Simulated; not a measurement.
Take KTaO3 in the cubic perovskite structure (space group Pm-3m, No. 221; a = 3.9893 Å) as the base. Axes: x, y, z lie along the cube axes.

It is then changed as follows: biaxial strain −1.65 %, plane normal [001], relaxed out of plane (Cartesian); in-plane vectors clamped, the third vector free. Symmetry (P4/mmm) keeps the atoms on their centrosymmetric sites, so a polar distortion was not allowed.

The values are results of r2SCAN/PAW, no SOC, earlier PAW set, not measurements.

Question: Give the band edges at the high-symmetry points of the new zone, measured from its valence-band maximum.

Answer: 
| point | valence edge (eV) | conduction edge (eV) |
|---|---|---|
| Γ | -0.64 | 2.68 |
| X | -0.85 | 2.86 |
| M | -0.08 | 5.79 |
| Z | -0.93 | 2.86 |
| R | -0.05 | 5.48 |
| A | 0.00 | 7.13 |

The gap is 2.68 eV, indirect, A → Γ.

Spin-orbit coupling, missing from the scalar runs, can matter with Ta. No phonon test of stability was made. Labels are those of the standard path for the cell's own space group.
